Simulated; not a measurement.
Consider interstitial Li in rock-salt SrO, charge state +1. The step: a direct jump of one Li atom; the atom moves 2.60 Å along (0.00, -0.50, 0.00) of the unit cell; the moving atom starts with neighbours 4 O at 2.03; 4 Sr at 2.49 Å and ends with 4 O at 2.03; 4 Sr at 2.49 Å. DFT values are from the program (plane-wave PAW, 420 eV unless said) in a cell of 64 host sites, spin-restricted, static, with no finite-size correction. The charge state is imposed; whether it is stable for some Fermi level was not computed. Sites that were not tried may lie lower. For the PBE band: the saddle point's order was not checked, and it lies on a symmetry element of the cell, where a band can be held.

| Level | Forward barrier (eV) | Cost of the band or of the saddle's single point |
|---|---|---|
| CHGNet universal potential (has no charge state), its own band | 0.60 | - |
| PBE, the Γ point alone, band relaxed | 0.79 | about 7 core-minutes (a rough figure) |
| PBE, a 2×2×2 k-point mesh shifted by half a step, same geometries | 0.78 | about 2.7 core-minutes (a rough figure) |
| r2SCAN at 500 eV, the Γ point alone, same geometries | (withheld) | about 50 core-seconds (a rough figure) |

### Question
Fill in the missing entries.

### Answer

- r2SCAN at 500 eV, the Γ point alone, same geometries, Forward barrier (eV): 0.84

The program is a first-principles code.
